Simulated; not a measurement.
The reference is GaN in the wurtzite structure (space group P6_3mc, No. 186; a = 3.183 Å, c = 5.185 Å).

The other end (x = 1) is InN in the wurtzite structure (space group P6_3mc, No. 186): 15.47 Å³/atom, gap zero.

The values are results of PBEsol (PAW; 420 eV plane waves; scalar-relativistic without spin-orbit coupling), not measurements.

Base values:

| Item | Value |
|---|---|
| Band gap | 1.88 eV |

Modification: In replaces 83.3 % of the Ga, ordered in a cell of 12 atoms (starting symmetry Cm) and fully relaxed.

Starting cell:

```yaml
crystal:
  lattice:
    - [-3.47413, 0.00000, 0.00000]
    - [1.73706, -3.00868, -5.66026]
    - [0.00000, -6.01736, 5.66026]
  atoms:
    - { symbol: In, position: [0.44414, 0.88828, 0.88919] }
    - { symbol: In, position: [0.77747, 0.55495, 0.55586] }
    - { symbol: In, position: [0.11081, 0.22162, 0.22253] }
    - { symbol: In, position: [0.72192, 0.44384, 0.94475] }
    - { symbol: In, position: [0.05525, 0.11050, 0.61141] }
    - { symbol: Ga, position: [0.38859, 0.77717, 0.27808] }
    - { symbol: N, position: [0.23635, 0.47270, 0.09699] }
    - { symbol: N, position: [0.56968, 0.13936, 0.76365] }
    - { symbol: N, position: [0.90301, 0.80603, 0.43032] }
    - { symbol: N, position: [0.84746, 0.69492, 0.81921] }
    - { symbol: N, position: [0.18079, 0.36158, 0.48587] }
    - { symbol: N, position: [0.51413, 0.02825, 0.15254] }
```

Q: What does the calculation give for the mean first-shell distances after the change?

A: The mean first-shell distances is Ga–N 2.001 Å (shortest in the end compound 1.946 Å), In–N 2.150 Å (shortest in the end compound 2.156 Å).

Q: Estimate the effect on the band gap.

A: The band gap goes from 1.88 eV to zero.

Q: Estimate the effect on the mixing energy.

A: The mixing energy comes out as +0.03 eV/atom (to 0.01 eV only: unlike meshes or grids).

Q: How does this affect the deviation of the volume from the linear?

A: The deviation of the volume from the linear (Vegard-type) interpolation amounts to -0.3 %.

These are small ordered cells, not random alloys; other orderings at the same x differ. Stability against distortions was not tested. All final runs are without spin polarisation. Gaps under 0.05 eV, about the width of the smearing, are given as zero. A zero or small gap of In5GaN6 and InN can be the functional's error rather than a property of the material.
